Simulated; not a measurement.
The reference is WSi2 (space group I4/mmm, No. 139; a = 3.2123 Å, c = 7.8058 Å).

Structures relaxed with the program, r2SCAN, PAW, cutoff 500 eV, no SOC, earlier PAW set.

Base:

Simulated powder pattern, Cu Kα1, λ = 1.54056 Å (kinematic, ideal powder, no thermal factors, no anomalous dispersion; the 14 strongest lines at most, above 2 %, up to 2θ = 90°):

```tsv
2θ (°)	I/Imax (%)	hkl
22.77	49	(002)
30.06	100	(101)
39.65	59	(110)
44.79	84	(103)
46.20	33	(112)
46.50	7.8	(004)
57.32	20	(200)
62.48	14	(202)
62.72	13	(114)
66.08	23	(211)
66.54	12	(105)
75.54	37	(213)
76.80	7.5	(204)
86.05	14	(116)
```

After one change:

Simulated powder pattern, Cu Kα1, λ = 1.54056 Å (kinematic, ideal powder, no thermal factors, no anomalous dispersion; the 14 strongest lines at most, above 2 %, up to 2θ = 90°):

```json
[
 {"2θ (°)": "22.70", "I/Imax (%)": "47"},
 {"2θ (°)": "29.86", "I/Imax (%)": "100"},
 {"2θ (°)": "39.36", "I/Imax (%)": "62"},
 {"2θ (°)": "44.58", "I/Imax (%)": "87"},
 {"2θ (°)": "45.92", "I/Imax (%)": "32"},
 {"2θ (°)": "46.37", "I/Imax (%)": "8.1"},
 {"2θ (°)": "56.88", "I/Imax (%)": "21"},
 {"2θ (°)": "62.04", "I/Imax (%)": "14"},
 {"2θ (°)": "62.41", "I/Imax (%)": "14"},
 {"2θ (°)": "65.57", "I/Imax (%)": "24"},
 {"2θ (°)": "66.28", "I/Imax (%)": "11"},
 {"2θ (°)": "75.01", "I/Imax (%)": "38"},
 {"2θ (°)": "76.33", "I/Imax (%)": "7.8"},
 {"2θ (°)": "85.66", "I/Imax (%)": "14"}
]
```

**Question.** What was done to the base?
A. Si → P
B. Si → C
C. W → Mo

**Answer.** A, Si → P. Its volume per atom is 13.65 Å³ against 13.42 Å³, and its space group is I4/mmm (No. 139).

Stability against distortions was not tested. As relaxed here, WP2 and WC2 are hypothetical phases, not in the database extracts checked. All final runs are without spin polarisation. WC2 changed shape or symmetry markedly on relaxing and may have left the parent's structure type.
